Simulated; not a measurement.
Step 4 of a relaxation of a melt-quenched model of amorphous Al36O52 on rock-salt TiN (111). It is a model cell: composition and starting density were chosen by hand.

```xyz
160
Lattice="9.0090 0.0000 0.0000 0.0000 10.4027 0.0000 0.0000 0.0000 19.1263" Properties=species:S:1:pos:R:3 pbc="T T T"
N      1.5241     0.7863     0.3993
N      8.9836     3.6178     0.2765
N      1.4576     6.0993     0.2872
N      8.9363     8.5513     0.3261
N      4.6094     0.8241     0.3878
N      3.0360     3.4962     0.4200
N      4.3880     6.0240     0.1192
N      2.8927     8.6653    18.6006
N      7.4545     1.0487     0.2415
N      6.1333     3.5942     0.3011
N      7.4328     6.2144     0.2029
N      5.8819     8.7470     0.2725
N      0.0350     0.0727     2.7553
N      1.5548     2.6151     2.6899
N      0.0429     5.2288     2.7678
N      1.5365     7.8437     2.7224
N      3.0432     0.0337     2.6974
N      4.5248     2.6430     2.7436
N      3.0206     5.2377     2.7234
N      4.4845     7.8390     2.6885
N      6.0383     0.0692     2.7754
N      7.5491     2.6517     2.7474
N      6.0114     5.2552     2.7765
N      7.5098     7.8661     2.7826
N      1.5668     4.4156     5.1912
N      0.0393     1.7953     5.1941
N      1.5506     9.6071     5.1877
N      0.0338     6.9992     5.2630
N      4.5499     4.3784     5.2444
N      3.0912     1.8261     5.2224
N      4.5784     9.6415     5.2540
N      3.0122     6.9834     5.2165
N      7.5612     4.3687     5.2385
N      6.0743     1.7916     5.3235
N      7.5445     9.6067     5.2492
N      6.0385     6.9571     5.2157
Ti     0.0524     1.7314     1.4293
Ti     1.4970     4.2721     1.5115
Ti     9.0132     6.9661     1.6459
Ti     1.3535     9.5685     1.5533
Ti     3.0832     1.7119     1.2741
Ti     4.5585     4.3223     1.5397
Ti     2.9205     6.8049     1.5378
Ti     4.6207     9.6827     1.6780
Ti     6.0093     1.8724     1.5418
Ti     7.5057     4.3915     1.6630
Ti     6.0511     6.9867     1.6685
Ti     7.5770     9.6504     1.5453
Ti     1.5742     0.9376     3.9246
Ti     0.0323     3.5086     3.9774
Ti     1.5245     6.1463     3.9781
Ti     0.0128     8.7016     3.9829
Ti     4.5674     0.9515     4.0463
Ti     3.0593     3.5504     3.9663
Ti     4.5368     6.1346     3.9689
Ti     3.0134     8.6889     3.9712
Ti     7.5310     0.9117     4.0023
Ti     6.0470     3.5253     4.0279
Ti     7.5417     6.0990     4.0163
Ti     6.0437     8.7269     4.0508
Ti     0.0985    10.4669     6.2893
Ti     1.5630     2.6571     6.2851
Ti     0.0878     5.2102     6.2787
Ti     1.5566     7.9415     6.3795
Ti     3.0642     0.0748     6.3415
Ti     4.5500     2.6201     6.4511
Ti     3.1140     5.2790     6.3465
Ti     4.5066     7.8727     6.2797
Ti     6.1241    10.4719     6.5735
Ti     7.6422     2.7111     6.3560
Ti     6.0315     5.2503     6.3331
Ti     7.5121     7.8936     6.3418
Al     6.1043     0.1190    18.3935
Al     2.7896     3.0711    13.7149
Al     5.9647     5.1830    18.2614
Al     7.0309     1.5340    15.8701
Al     4.9025     4.0499    15.2988
Al     8.9467     7.5583    13.7418
Al     1.2388     7.8014    18.2305
Al     7.2595    10.0597    13.2547
Al     2.9230     3.4909    11.1086
Al     8.9395     6.4824     8.9232
Al     5.5374     0.6445     9.3633
Al     7.4993     4.3694    15.4963
Al     8.9140     5.2989    18.4520
Al     3.9973     1.2192    16.2326
Al     1.1520     5.5432    15.7894
Al     3.2472     6.4658    13.8203
Al     1.1749     0.3419    13.5047
Al     8.5727     9.5813     9.2300
Al     4.1656     6.3571    10.7965
Al     0.2208     4.6331    11.7464
Al     1.3909     1.1022     9.3368
Al     1.6007     4.2116     8.7722
Al     6.0224     7.1235    15.4366
Al     2.0173    10.3025    17.9646
Al     7.3392     7.9945    18.4398
Al     7.8425     1.7691    11.2278
Al     3.1335     9.0827     9.3529
Al     5.7095     7.0378     8.7421
Al     8.4686     9.2490    15.9171
Al     7.6364     2.7635    18.4169
Al     1.1639     2.5733    16.1635
Al     4.5166     7.7583    18.4428
Al     4.4154     0.7086    11.9113
Al     7.4894     7.1922    11.3908
Al     3.2213     4.6250    18.1311
Al     4.1080     9.4319    14.1148
O      8.7455     0.9774     9.9005
O      3.0419     8.8211     7.5628
O      6.0759     6.4920    10.5242
O      1.4542     1.9304    14.4137
O      4.6775     1.0160     7.7683
O      4.1177     7.6634     9.6228
O      5.4454    10.1986    13.1125
O      7.2525     9.3759    17.2748
O      0.5422     5.1741    10.0028
O      7.4939     4.5379    17.2995
O      4.6780     6.0851     7.5623
O      3.5262     4.8272    10.2097
O      0.5623     9.2239    14.2299
O      4.0749    10.3978    10.2277
O      6.0783     1.3233    10.9546
O      5.7712     7.1165    17.2146
O      3.5580     4.7644    14.2652
O      2.3680     1.4020    16.9764
O      1.5586     6.6900    14.4844
O      8.6302     6.2240    12.4355
O      5.6805     1.2651    16.9976
O      8.3891     7.8605     9.9759
O      7.4949     0.1253    14.9651
O      3.9491     2.5147    15.0405
O      8.0374     3.4109    11.6437
O     -0.0033     8.8036     7.5989
O      7.7354     7.6744    15.1524
O      8.4872     2.1156    16.7949
O      8.5582     0.6940    12.5541
O      1.5505     0.9903     7.5583
O      0.1514     4.3156    15.0509
O      1.3314     6.0938     7.7846
O      6.4886     2.9974    15.0642
O      4.6758     4.4839    17.0496
O      6.9329    10.2610     8.6837
O      1.9618     2.6901     9.8493
O      3.9661     9.9864    15.7216
O      7.5472     8.4393    12.6201
O      2.9029     3.6722     7.5537
O      6.1748     5.4295    14.9549
O      3.7170     2.3654    12.2286
O      1.7761     3.9970    12.4000
O      5.9274     8.4061     7.5716
O      1.9376     4.2384    16.8246
O      4.5206     7.6517    14.5110
O      0.9216     9.2356    16.9777
O      3.3779     6.9055    12.1926
O      7.4405     6.2549     7.8997
O      2.9019    10.2766    12.9787
O      0.4410     6.5096    17.1088
O      0.2314     3.5968     7.6144
O      1.5221     9.7228     9.7147
```

Method: PBE, scalar-relativistic without spin-orbit coupling (plane waves to 420 eV, PAW). Sampling: a 2×2×1 Γ-centred mesh; Fermi-Dirac width 0.1 eV; no spin polarisation.

Q: Give the forces on the atoms.

A: 
```
atom      Fx     Fy     Fz
-----  -----  -----  -----
N1      0.03   0.07   0.12
N2      0.02   0.00   0.15
N3     -0.01  -0.17   0.06
N4      0.00   0.09   0.06
N5     -0.09  -0.04  -0.09
N6      0.04  -0.05   0.06
N7      0.08   0.00   0.11
N8      0.24  -0.27   0.49
N9      0.06  -0.05   0.17
N10    -0.02  -0.11   0.15
N11    -0.03   0.06   0.05
N12    -0.04   0.05   0.11
N13     0.00   0.03   0.03
N14     0.03   0.03   0.00
N15     0.03  -0.02   0.02
N16     0.00  -0.05   0.02
N17     0.00   0.08   0.09
N18    -0.06   0.02   0.04
N19    -0.03  -0.02   0.12
N20     0.04   0.05   0.16
N21     0.15   0.07   0.13
N22    -0.04  -0.06   0.00
N23    -0.06  -0.04  -0.01
N24    -0.04   0.05   0.00
N25    -0.02  -0.07   0.02
N26    -0.03  -0.02   0.01
N27    -0.08  -0.02   0.05
N28     0.01   0.07   0.06
N29     0.05   0.04   0.05
N30     0.01   0.06  -0.04
N31     0.12  -0.01   0.01
N32    -0.05   0.00   0.02
N33     0.00   0.01   0.04
N34     0.07  -0.01  -0.03
N35     0.00   0.03   0.04
N36     0.04   0.03   0.03
Ti37   -0.02   0.08   0.08
Ti38    0.05   0.06  -0.11
Ti39   -0.05   0.00   0.05
Ti40    0.21   0.00  -0.06
Ti41   -0.17   0.03   0.18
Ti42   -0.05  -0.01   0.02
Ti43    0.11   0.17  -0.02
Ti44   -0.13  -0.23  -0.04
Ti45    0.16   0.06   0.13
Ti46    0.05   0.04   0.01
Ti47   -0.06  -0.01  -0.10
Ti48   -0.07   0.07   0.07
Ti49   -0.07   0.07   0.08
Ti50   -0.02   0.04  -0.02
Ti51    0.05  -0.03   0.03
Ti52    0.02  -0.03  -0.07
Ti53   -0.06  -0.01  -0.05
Ti54   -0.02  -0.17  -0.05
Ti55   -0.04  -0.01   0.00
Ti56   -0.02   0.01  -0.05
Ti57    0.05   0.05  -0.08
Ti58    0.00   0.04   0.06
Ti59   -0.01  -0.01  -0.04
Ti60   -0.08   0.02  -0.06
Ti61    0.10  -0.04  -0.02
Ti62    0.03  -0.11   0.15
Ti63   -0.06  -0.05   0.07
Ti64    0.00  -0.05  -0.02
Ti65   -0.03  -0.03   0.13
Ti66   -0.08  -0.03  -0.10
Ti67    0.03  -0.07   0.03
Ti68   -0.05   0.06   0.05
Ti69    0.02  -0.08  -0.07
Ti70   -0.01  -0.01   0.02
Ti71   -0.08   0.06  -0.04
Ti72    0.03  -0.04   0.09
Al73    0.18  -0.08  -0.25
Al74   -0.03   0.12   0.01
Al75   -0.04   0.14  -0.24
Al76    0.05   0.08  -0.13
Al77   -0.02   0.03  -0.10
Al78    0.08  -0.02   0.02
Al79   -0.06  -0.08  -0.33
Al80   -0.05  -0.07   0.03
Al81   -0.08   0.03   0.05
Al82    0.01   0.00  -0.03
Al83    0.10   0.15  -0.02
Al84    0.13   0.04  -0.08
Al85    0.01   0.05  -0.22
Al86    0.00   0.12  -0.07
Al87    0.05  -0.09  -0.08
Al88   -0.05   0.01   0.04
Al89   -0.01  -0.05   0.02
Al90   -0.01  -0.02   0.06
Al91    0.09  -0.22   0.12
Al92   -0.04   0.03   0.10
Al93    0.00   0.00  -0.01
Al94    0.00   0.01   0.12
Al95    0.05  -0.06  -0.09
Al96   -0.05   0.11  -0.56
Al97   -0.11  -0.12  -0.19
Al98   -0.03   0.05   0.13
Al99    0.00   0.02   0.08
Al100  -0.05  -0.04   0.05
Al101   0.03  -0.06  -0.15
Al102   0.08   0.01  -0.14
Al103   0.01   0.03   0.08
Al104  -0.02   0.05  -0.36
Al105  -0.01   0.14   0.11
Al106   0.00   0.05   0.04
Al107   0.03  -0.12  -0.14
Al108  -0.01  -0.12  -0.10
O109   -0.05  -0.01  -0.06
O110    0.01   0.05  -0.06
O111   -0.07   0.07   0.04
O112   -0.01   0.01   0.04
O113    0.06   0.01   0.16
O114    0.00   0.03  -0.11
O115    0.08   0.02  -0.02
O116   -0.16   0.08   0.06
O117    0.05  -0.09   0.03
O118   -0.01  -0.11   0.14
O119    0.04  -0.03  -0.04
O120    0.10   0.08  -0.09
O121   -0.02   0.05   0.04
O122    0.00  -0.09  -0.06
O123    0.01  -0.02  -0.04
O124    0.09  -0.06   0.13
O125    0.00  -0.01   0.02
O126   -0.07  -0.02   0.04
O127   -0.01   0.07  -0.03
O128    0.01  -0.05  -0.09
O129   -0.06  -0.05   0.07
O130    0.05   0.06  -0.05
O131   -0.02   0.01   0.03
O132    0.00  -0.05   0.05
O133    0.04  -0.02  -0.07
O134    0.00   0.02  -0.09
O135    0.01   0.07   0.04
O136   -0.07  -0.05   0.02
O137    0.03   0.07  -0.06
O138   -0.02   0.05  -0.07
O139   -0.06  -0.12  -0.03
O140   -0.05   0.06  -0.07
O141    0.02  -0.08   0.05
O142   -0.05   0.04   0.14
O143    0.03  -0.04  -0.12
O144    0.00  -0.01  -0.04
O145    0.02   0.01   0.03
O146   -0.01  -0.03  -0.02
O147    0.04   0.08  -0.05
O148   -0.09   0.02   0.02
O149    0.02  -0.07  -0.04
O150    0.05  -0.07  -0.06
O151    0.07  -0.01  -0.11
O152   -0.04   0.06   0.05
O153    0.00   0.06   0.05
O154   -0.05   0.11   0.02
O155   -0.03   0.10  -0.02
O156    0.02   0.01  -0.06
O157   -0.09  -0.04   0.02
O158    0.00   0.04   0.20
O159   -0.15  -0.06  -0.13
O160   -0.05   0.04  -0.05
```
(forces in eV/Å)
